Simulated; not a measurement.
Consider WS2 in the 2H-MoS2 type structure (space group P6_3/mmc, No. 194; a = 3.154 Å, c = 12.137 Å; layered, stacked along the Cartesian z axis).

Calculations: DFT with PBE-D3(BJ), PAW potentials and a 420 eV plane-wave cutoff, spin-orbit coupling left out.

For the base:

| Quantity | Value |
|---|---|
| Band gap | 0.88 eV |
| Volume per atom | 17.43 Å³ |

It is then changed as follows: the layers are restacked (one layer a cell, next layer shifted by a/√3 one way, start R3m; a/√3 is a third of the long diagonal of a hexagonal layer's cell, and shifts in brackets are in units of the in-plane vectors) and relaxed.

Starting cell:

```
CELL_PARAMETERS angstrom
     -1.57704    -2.73152     0.00000
     -3.15408     0.00000     0.00000
     -1.57704    -0.91051    -6.06866
ATOMIC_POSITIONS crystal
  S  0.33333 0.33333 0.00000
  W  0.75316 0.75316 0.74051
  S  0.50632 0.50632 0.48103
```

**Question.** Predict the new band gap, volume per atom and gap character.

**Answer.** The band gap increases by 0.03 eV, from 0.88 eV to 0.91 eV; the volume per atom falls by 0.04 Å³, from 17.43 Å³ to 17.39 Å³; the gap character (in this cell's own zone, which can be folded) comes out as indirect, T → Γ–S₀ (50 % along).

With W present, leaving out spin-orbit coupling can change the band edges. Whether these cells are dynamically stable was not tested. k-point labels follow each cell's own Brillouin zone.
